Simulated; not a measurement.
# SiH3 on the 1x1 (110) surface of bcc Mo, one in a 2x2 cell, started at the site 'bridge Mo-Mo (span 2.7 Å)'

Level of theory: PBE (plane waves to 420 eV, PAW).

Set-up: 20 atoms, 6.5 Å thick at the start under the adsorbate (thin: gaps and levels are the slab's own); mesh 6x6x1; 0.1 eV smearing; dipole correction on; 8 atoms held, the rest relaxed; no symmetry held; no spin, no spin-orbit, no U, no dispersion correction. At the end it is bonded to 3 Mo. In PBE it is, or lies within 0.03 eV of, the lowest of the starts that converged.

| Item | Result |
|---|---|
| adsorption energy against SiH4(g) − ½ H2(g) | -2.07 eV |
| work function of the top face | 4.36 eV |
| change of the work function | -0.23 eV |
| change of the step from the bottom to the top vacuum level, against the clean slab | -0.17 eV |
| energy released by relaxation | 1.47 eV |
| height of the binding atom over the mean of the host atoms within 0.3 Å of the top one | 1.901 Å |
| nearest host atoms of the binding atom | Mo at 2.51 Å, Mo at 2.52 Å, Mo at 2.60 Å |
| largest move of a host atom | 0.09 Å |
| note | in the relaxation the adsorbate left its starting site by 1.0 Å |
| cost | roughly 30 core-minutes |

A negative adsorption energy means that the adsorbate is more stable on the surface than in its reference.
